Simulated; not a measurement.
## Short convergence ladders for CaC₂ (C2/m, 6 atoms in the cell)

```yaml
crystal:
  lattice:
    - [3.58964, -1.92104, 0.00000]
    - [3.58964, 1.92104, 0.00000]
    - [-2.17074, 0.00000, 7.11421]
  atoms:
    - { symbol: Ca, position: [0.79741, 0.79741, 0.75351] }
    - { symbol: Ca, position: [0.20259, 0.20259, 0.24649] }
    - { symbol: C, position: [0.07922, 0.07922, 0.56431] }
    - { symbol: C, position: [0.92078, 0.92078, 0.43569] }
    - { symbol: C, position: [0.45186, 0.45186, 0.05825] }
    - { symbol: C, position: [0.54814, 0.54814, 0.94175] }
```

Base method: LDA (PW92), default PAW files made with PBE (plane waves).

Base settings: basis.ecutwfc = 420 eV; kpoints.mp_grid.grid = 7 7 4; hamiltonian.xc = lda; hamiltonian.pseudopotentials = {kind: paw} (the program's default PAW files); scf.occupations.method = fixed.

The count of work is k-points × plane waves × bands × iterations; it is no time. 

**Zone-centre phonons against the cutoff**

In this ladder: phonons.method = dfpt; phonons.dielectric = true; phonons.rigid_motions = translations.

The mesh stays at the base's, so the ladder's end is converged at best in this setting alone.

Frequencies are those of the unrelaxed cell, without the LO-TO term of polar crystals.

Only quantities that move along the ladder and can be compared are tabulated.

ε∞ and Born charges come from denser meshes that the program picks itself.

```tsv
basis.ecutwfc	highest zone-centre frequency (cm⁻¹)	lowest optical frequency (cm⁻¹)	largest Born charge (mean of the diagonal) (e)
210 eV	1745.2	101.8	2.278
250 eV	1812.7	-30.6	2.306
295 eV	1865.3	85.2	2.298
355 eV	1879.5	100.0	2.297
420 eV	1878.9	102.9	2.297
505 eV	1878.4	103.3	2.298
```

Coarsest basis.ecutwfc that holds the lowest optical frequency within 2 cm⁻¹ of the last step, with all finer ones: 420 eV; the step before is off by 3.4 cm⁻¹.

Coarsest basis.ecutwfc that holds the highest zone-centre frequency within 10 cm⁻¹ of the last step, with all finer ones: 355 eV; the step before is off by 13 cm⁻¹.

Coarsest basis.ecutwfc that holds the largest Born charge (mean of the diagonal) within 0.01 e of the last step, with all finer ones: 250 eV; the step before is off by 0.020 e.

**The size of the supercell around a displaced atom**

On CaC2 (C2/m, 6 atoms in the cell), and larger cells.

In this ladder: scf.occupations.method = fermi_dirac; scf.occupations.width = 0.05 eV.

Steps: 1 x 1 x 1 supercell, one C atom moved by 0.02 angstrom along z; 2 x 1 x 1 supercell, one C atom moved by 0.02 angstrom along z; and so on, with the mesh thinned in proportion.

Only quantities that move along the ladder and can be compared are tabulated.

| atoms | largest change of a force by the displacement (eV/Å) | count of work / last |
|---|---|---|
| 6 | 1.1179 | 0.052 |
| 12 | 1.1158 | 0.23 |
| 24 | 1.1147 | 0.38 |
| 48 | 1.1162 | 1.0 |

Smallest size that holds the largest change of a force by the displacement within 0.001 eV/Å: not settled: the last two steps still differ by 0.0015 eV/Å, over half the tolerance, so the ladder does not show it.

On the base run: the starting cell comes from a database of computed structures (which also holds hypothetical and non-ambient phases and stackings), without a prior relaxation at this level. Its lattice was rescaled by up to half a per cent. In the base run, with a pressure of about -5 GPa the cell is away from its equilibrium volume at this level.

Left out of this page: 1 run of the series stopped by limits of time or memory.

Keys are those of the program.
